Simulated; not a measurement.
Results of r²SCAN-D4 (PAW) for GaAsO4 (P3₁21, No. 152).

Run with plane-wave cutoff 560 eV, 12×12×4 k mesh (along the axes of the cell as run), Fermi–Dirac smearing 0.01 eV, scalar-relativistic PAW data made under PBE.

Cell (relaxed at this level):

```cif
data_As3Ga3O12
_chemical_formula_sum 'Ga3 As3 O12'
_space_group_name_H-M_alt 'P 1'
_space_group_IT_number 1
_cell_length_a 4.94683
_cell_length_b 4.94683
_cell_length_c 11.39319
_cell_angle_alpha 90.000
_cell_angle_beta 90.000
_cell_angle_gamma 120.000
loop_
_space_group_symop_operation_xyz
  'x, y, z'
loop_
_atom_site_label
_atom_site_type_symbol
_atom_site_fract_x
_atom_site_fract_y
_atom_site_fract_z
_atom_site_occupancy
Ga1 Ga 0.44833 0.00000 0.33333 1
Ga2 Ga 0.00000 0.44833 0.66667 1
Ga3 Ga 0.55167 0.55167 0.00000 1
As1 As 0.44558 0.00000 0.83333 1
As2 As 0.00000 0.44558 0.16667 1
As3 As 0.55442 0.55442 0.50000 1
O1 O 0.39554 0.32185 0.38217 1
O2 O 0.67815 0.07370 0.71550 1
O3 O 0.92630 0.60446 0.04884 1
O4 O 0.32185 0.39554 0.61783 1
O5 O 0.60446 0.92630 0.95116 1
O6 O 0.07370 0.67815 0.28450 1
O7 O 0.39309 0.29944 0.87059 1
O8 O 0.70056 0.09365 0.20392 1
O9 O 0.90635 0.60691 0.53726 1
O10 O 0.29944 0.39309 0.12941 1
O11 O 0.60691 0.90635 0.46274 1
O12 O 0.09365 0.70056 0.79608 1
```

Problem. What does this level give for the bulk modulus B0, band gap, smallest direct gap on the k points sampled and pressure derivative B′ of the bulk modulus?

Solution. 
- bulk modulus B0: 38.2 GPa
- band gap: 4.17 eV (indirect)
- smallest direct gap on the k points sampled: 4.23 eV
- pressure derivative B′ of the bulk modulus: 3.7

Note: the relaxation could not lower the start's symmetry, so the cell can be a saddle point above a distorted one; the bulk modulus comes from volumes at which shape and atoms were relaxed.

Spin–orbit coupling is not included.

Static lattice: no zero-point or thermal effects.

It cost about 2.4 core-hours (a rough figure) of CPU time.
